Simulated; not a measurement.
## Worked sum: energy of one form of Ru over another

We look at the energy of one form of Ru over another. The value is E(A) − E(B), in meV per atom.

A: Ru (I4/mmm), 1 atom in the cell; this is a structure built by hand that this text hasn't matched to a measured one; spin state with PBE: net moment 0.6 μB a cell.
```xyz
1
Lattice="-1.6190 1.6190 1.3684 1.6190 -1.6190 1.3684 1.6190 1.6190 -1.3684" Properties=species:S:1:pos:R:3 pbc="T T T"
Ru     0.0000     0.0000     0.0000
```

B: Ru (hcp, P6₃/mmc), 2 atoms in the cell; spin state with PBE: run without spin. Conventional cell: a = b = 2.722 Å, c = 4.294 Å, α = β = 90.00°, γ = 120.00°.

Setting: static, neutral cells (PAW) whose structures rest at the PBE level. The program runs with its PAW set soft_1. Other levels take these structures. The lattices are those relaxed with PBE, so at other levels the solids can be strained, which adds to the spread. A D4 dispersion term was computed beside r2SCAN and is taken off here; PBEsol was run without one. Space groups of crystals are read within 0.01 Å. Spin states are those reached from the starting moments, not proven ground states. No phonons were computed, so the higher form may be unstable once its symmetry is let go. The state moves with the level: A has a net moment of 0.9 μB with r2SCAN and 0.6 μB with PBE.

Total energies of the cells in eV, at zero smearing width. They compare only within one column; the weights balance every element.

| cell | atoms | weight | r2SCAN | PBEsol |
|---|---|---|---|---|
| A: Ru (I4/mmm) | 1 | +2 | -5890.27842 | -5815.96044 |
| B: Ru (hcp) | 2 | −1 | -11781.47543 | -11633.06411 |

r2SCAN: 2 × (-5890.27842) − (-11781.47543) = 0.919 eV; dividing by 2 atoms gives 459 meV/atom.

PBEsol: 2 × (-5815.96044) − (-11633.06411) = 1.143 eV; dividing by 2 atoms gives 572 meV/atom.
